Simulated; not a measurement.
# SiC under load (space group F-43m): band-edge transport data

Given:

```yaml
crystal:
  lattice:
    - [0.00000, 2.10022, 2.10022]
    - [2.10022, 0.00000, 2.10022]
    - [2.10022, 2.10022, 0.00000]
  atoms:
    - { symbol: Si, position: [0.00000, 0.00000, 0.00000] }
    - { symbol: C, position: [0.25000, 0.25000, 0.25000] }
```

All values below come from PBE with spin-orbit coupling, rigid bands (plane waves, PAW). Condition of this run: hydrostatic pressure of 30 GPa (compression positive) (the target of the relaxation). Cell: cell and atoms relaxed with PBEsol, then loaded as said.

```json
{
 "band_gap": "1.25 eV",
 "electron conductivity mass (300 K, dilute)": "0.29 mₑ",
 "hole conductivity mass (300 K, dilute)": "0.72 mₑ",
 "effective density of states N_c (300 K)": "1.4e19 cm⁻³",
 "effective density of states N_v (300 K)": "1.7e20 cm⁻³",
 "density_of_states_mass_electrons": "0.67 mₑ",
 "density_of_states_mass_holes": "3.6 mₑ",
 "Seebeck coefficient, n-type 1e19 cm⁻³, 300 K": "-246 μV/K",
 "best n-type power factor at 300 K for τ = 10 fs (best axis; densities from 1e16 to 1e21 cm⁻³ tried, whether or not they can be reached)": "7.6 μW/(cm·K²) at 3e19 cm⁻³",
 "Seebeck coefficient, p-type 1e19 cm⁻³, 300 K": "459 μV/K",
 "best p-type power factor at 300 K for τ = 10 fs (best axis; densities from 1e16 to 1e21 cm⁻³ tried, whether or not they can be reached)": "35 μW/(cm·K²) at 3e20 cm⁻³"
}
```

Rigid bands; masses and Seebeck coefficients take one relaxation time τ for all states and one kind of carrier; polarons and phonon drag are left out. Geometry: cell and atoms relaxed with PBEsol.
